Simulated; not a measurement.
Consider interstitial H in wurtzite AlN, charge state -1. Calculation: PBE, PAW (plane waves to 420 eV).

Settings: 72 host sites, the relaxed PBE lattice, the Γ point alone, smearing 0.01 eV, spin-restricted, no image-charge correction. Static, classical nuclei. The charge state is imposed; whether it is stable for some Fermi level was not computed. Sites that were not tried may lie lower.

Barriers: single points on a 2×2×2 k-point mesh shifted by half a step along c at the bands' geometries (they differ from the bands' own by up to 0.11 eV, and are uncertain by about as much).

The step: a direct jump of one H atom. Atoms about the jump, Cartesian Å from the middle of the jump, before and after:

```csv
atom,x0,y0,z0,x1,y1,z1
H1,0.00,0.00,1.25,0.00,0.00,-1.25
Al2,-1.45,-0.84,0.65,-1.56,-0.90,0.64
Al3,1.45,-0.84,0.66,1.56,-0.90,0.64
Al4,0.00,1.67,0.65,0.00,1.80,0.64
N5,-1.64,0.94,-0.04,-1.59,0.92,0.11
N6,0.00,-1.89,-0.04,0.00,-1.84,0.11
N7,1.64,0.94,-0.04,1.59,0.92,0.11
Al8,0.00,-1.82,-1.92,0.00,-1.67,-1.84
Al9,1.58,0.91,-1.92,1.45,0.84,-1.84
Al10,-1.58,0.91,-1.92,-1.45,0.84,-1.84
N11,-1.57,-0.91,-2.50,-1.64,-0.94,-2.53
N12,1.57,-0.91,-2.50,1.64,-0.94,-2.54
N13,0.00,1.81,-2.50,0.00,1.89,-2.53
N14,-1.59,-0.92,2.60,-1.57,-0.91,2.56
N15,1.59,-0.92,2.60,1.57,-0.91,2.56
N16,0.00,1.84,2.60,0.00,1.81,2.56
```

Problem. Predict the transition state.

Solution. 
```json
[
 {"atom": "H1", "x": "-0.01", "y": "0.00", "z": "-0.13"},
 {"atom": "Al2", "x": "-1.48", "y": "-0.85", "z": "0.56"},
 {"atom": "Al3", "x": "1.46", "y": "-0.85", "z": "0.56"},
 {"atom": "Al4", "x": "-0.01", "y": "1.70", "z": "0.56"},
 {"atom": "N5", "x": "-1.75", "y": "1.00", "z": "0.05"},
 {"atom": "N6", "x": "-0.01", "y": "-2.01", "z": "0.05"},
 {"atom": "N7", "x": "1.73", "y": "1.00", "z": "0.05"},
 {"atom": "Al8", "x": "-0.01", "y": "-1.82", "z": "-1.84"},
 {"atom": "Al9", "x": "1.57", "y": "0.91", "z": "-1.84"},
 {"atom": "Al10", "x": "-1.59", "y": "0.91", "z": "-1.84"},
 {"atom": "N11", "x": "-1.57", "y": "-0.90", "z": "-2.45"},
 {"atom": "N12", "x": "1.55", "y": "-0.90", "z": "-2.45"},
 {"atom": "N13", "x": "-0.01", "y": "1.81", "z": "-2.45"},
 {"atom": "N14", "x": "-1.56", "y": "-0.90", "z": "2.52"},
 {"atom": "N15", "x": "1.54", "y": "-0.90", "z": "2.52"},
 {"atom": "N16", "x": "-0.01", "y": "1.79", "z": "2.52"}
]
```
It lies 1.89 eV above the start and 1.89 eV above the end. The saddle point's order was not checked, and it lies on a symmetry element of the cell, where a band can be held.
